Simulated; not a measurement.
Formation energies of neutral defects against the elements (graphite for carbon, diatomic gases, S8), in zinc-blende BN (eV), each at one geometry relaxed with PBE and evaluated with PBE, r2SCAN. Details: 64-site cell; 2×2×2 shifted k-points; charged states image-corrected; no Hubbard U; not converged in cell size; flagged in the runs: for some of the defects a doubtful potential alignment. The rows are drawn at random from this host's settled ones; left out are rows whose spin state changes with the functional.

```tsv
defect	x: PBE (eV)	y: r2SCAN (eV)
Al on the B site	2.60	2.20
Ti on the B site	6.56	6.13
Co on the B site	7.20	6.91
Mo on the B site	11.64	11.46
Y on the B site	10.09	?
```

Q: Fit a straight line to the 4 complete rows and predict the last.

A: Means: x = 7.000, y = 6.675; Sxx = 41.1232, Sxy = 42.1792. Slope 42.1792 / 41.1232 = 1.03, intercept 6.675 − 1.03 × 7.000 = -0.53 eV with the rounded slope; the rows scatter by 0.08 eV about the line, and R² = 1.00. Prediction: -0.53 + 1.03 × 10.09 = 9.86 eV. The calculation gave 9.85 eV, which agrees within the scatter and the rounding of the slope.
